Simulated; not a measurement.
The reference is TeO$_{2}$ (space group P2_12_12_1, No. 19; a = 4.996 Å, b = 4.999 Å, c = 7.653 Å).

(Cell as relaxed with PBE.)

Levels (PAW, earlier PAW set): PBE (420 eV, no spin-orbit coupling); PBEsol (420 eV, scalar-relativistic without spin-orbit coupling).

Each level relaxes its own structure.

```tsv
base	PBE	PBEsol
volume per atom	15.93 Å³	14.56 Å³
band gap	2.90 eV	2.97 eV
```

It is then changed as follows: a hydrostatic pressure of 30 GPa.

```tsv
quantity	PBE	PBEsol
shift of the gap caused by the change	-0.37 eV	[?]
band gap	2.52 eV	[?]
smallest direct gap	3.08 eV	[?]
shortest interatomic distance	191.9 pm	[?]
```

What does PBEsol give?


- shift of the gap caused by the change, PBEsol: -0.71 eV
- band gap, PBEsol: 2.26 eV
- smallest direct gap, PBEsol: 2.91 eV
- shortest interatomic distance, PBEsol: 191.3 pm

PBE's shift of the gap caused by the change lies 0.333 eV above PBEsol's; PBE's band gap lies 0.26 eV above PBEsol's; PBE's smallest direct gap lies 0.165 eV above PBEsol's; PBE's shortest interatomic distance lies 0.6 pm above PBEsol's (0.3 %). Neither level is exact; PBEsol is the comparison here, not a measurement.

From pressure 30 GPa on, the axis ratios lie over 15 % from the base's, so the cell there is far from its starting form. With Te present, leaving out spin-orbit coupling can change the band edges. Load acts through the strain it causes; cell and atoms are relaxed under it. No phonon test of stability was made. No other phases were tried under pressure. Along this pressure series the structure jumps between pressure 9 GPa and pressure 15 GPa; cells beyond that are another form of it. Along this pressure series the structure jumps between pressure 4.5 GPa and pressure 9 GPa; cells beyond that are another form of it.
